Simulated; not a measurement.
# Stackings of GaN-ML on WS2

Shifts are of the upper layer in fractions of its own cell; each row is held in its registry by symmetry or ends near it. The vacuum step is the top level less the bottom one. Sheets (WS2 trigonal-prismatic (1H); GaN-ML a predicted or substrate-bound sheet, here free; layers strained to one cell).

All values below come from PBE+D3(BJ) (plane waves to 420 eV, PAW). No spin–orbit coupling; with elements this heavy it can move edges by tenths of an eV. A dipole correction is on.

| registry and contact | space group | spacing (Å) | energy over the lowest (meV/Å²) | vacuum step (eV) | PBE gap (eV) |
|---|---|---|---|---|---|
| antiparallel, no shift; facing Ga atop S | P3m1 | 3.09 | 0.0 | +0.27 | 1.37 |
| antiparallel, shifted by (1/3,2/3); facing N atop S | P3m1 | 3.53 | 8.9 | -0.12 | 1.68 |
| antiparallel, shifted by (2/3,1/3); facing atoms over hollows or bridges | P3m1 | 3.10 | 1.7 | -0.16 | 1.71 |
| parallel, no shift; facing N atop S | P3m1 | 3.51 | 8.6 | -0.14 | 1.70 |
| parallel, shifted by (1/3,2/3); facing Ga atop S | P3m1 | 3.10 | (withheld) | +0.21 | 1.41 |
| parallel, shifted by (2/3,1/3); facing atoms over hollows or bridges | P3m1 | 3.12 | 1.7 | -0.07 | 1.70 |

Q: Some entries are withheld; supply them.

A: 
- parallel, shifted by (1/3,2/3); facing Ga atop S, energy over the lowest (meV/Å²): 0.8
